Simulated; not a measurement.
Migration barriers of dopant-vacancy pairs in oxides: PBE bands (plane waves to 420 eV, PAW, climbing-image NEB) beside r2SCAN single points (500 eV) at the PBE geometries. Forward barriers of single hops from the lowest site run, static nuclei, no finite-size correction. The rows are a random draw from the bands that converged and passed our checks of state and shape. Saddle orders were checked for a part of the study's bands only and are not shown. Vacancies start on their lattice site; split forms were not set up. Charge states are imposed. Spin-orbit coupling is left out.

| Defect | Route | Hop (Å), direction in the unit cell | End over start, densest mesh run (eV) | Cell and PBE mesh | r2SCAN k-points | PBE (eV) |
|---|---|---|---|---|---|---|
| Al-vacancy pair (Al on Hf, O vacant) in monoclinic HfO2, charge +1 | a nearby O jumps into the vacancy (Al-vacancy distance between ideal sites 2.05 → 4.45 Å) | 2.77 along (0.15, 0.48, 0.19) | 0.81 | 96 sites, Γ | same mesh | 1.54 |
| Cl-vacancy pair (Cl on O, O vacant) in alpha quartz, charge +1 | a nearby O jumps into the vacancy (Cl-vacancy distance between ideal sites 2.63 → 5.06 Å) | 2.24 along (0.38, 0.02, -0.22) | 0.30 | 72 sites, Γ | same mesh | 3.29 |
| Ga-vacancy pair (Ga on Ti, O vacant) in tetragonal SrTiO3, charge +1 | a nearby O jumps into the vacancy (Ga-vacancy distance between ideal sites 1.97 → 4.41 Å) | 2.30 along (-0.21, 0.21, -0.20) | 0.30 | 80 sites, one k-point at (0.250, 0.250, 0.250) | same mesh | 0.50 |
| Al-vacancy pair (Al on Hf, O vacant) in monoclinic HfO2, charge +1 | a nearby O jumps into the vacancy (Al-vacancy distance between ideal sites 2.05 → 4.57 Å) | 1.99 along (0.12, 0.27, -0.22) | 0.68 | 96 sites, Γ | same mesh | 0.84 |
| Al-vacancy pair (Al on Hf, O vacant) in monoclinic HfO2, charge +1 | a nearby O jumps into the vacancy (Al-vacancy distance between ideal sites 2.05 → 2.15 Å) | 2.56 along (0.00, -0.13, 0.46) | 0.05 | 96 sites, Γ | same mesh | 1.19 |
| Sc-vacancy pair (Sc on Ce, O vacant) in ceria, charge +1 | a nearby O jumps into the vacancy (Sc-vacancy distance between ideal sites 2.37 → 4.53 Å) | 2.09 along (0.03, 0.38, -0.03) | 0.51 | 96 sites, one k-point at (0.250, 0.250, 0.250) | same mesh | 0.62 |
| Al-vacancy pair (Al on Hf, O vacant) in monoclinic HfO2, charge +1 | a nearby O jumps into the vacancy (Al-vacancy distance between ideal sites 2.05 → 3.82 Å) | 2.59 along (0.03, -0.11, -0.47) | 0.75 | 96 sites, Γ | same mesh | 1.37 |
| Sc-vacancy pair (Sc on Ce, O vacant) in ceria, charge +1 | a nearby O jumps into the vacancy (Sc-vacancy distance between ideal sites 2.37 Å throughout) | 2.16 along (0.00, 0.00, -0.40) | 0.00 | 96 sites, one k-point at (0.250, 0.250, 0.250) | same mesh | 0.28 |

Problem. What does r2SCAN give for each row, and how does it differ from PBE over these rows?

Solution. In the order of the rows: 1.63, 3.68, 0.55, 0.79, 1.38, 0.65, 1.45, 0.30 eV. Against PBE it lies higher in 6 of 8 rows and lower in 1 (differences over 0.03 eV). The mean difference is +0.10 eV (median +0.06) and the mean size 0.11 eV; the largest, +0.39 eV, is in row 2.
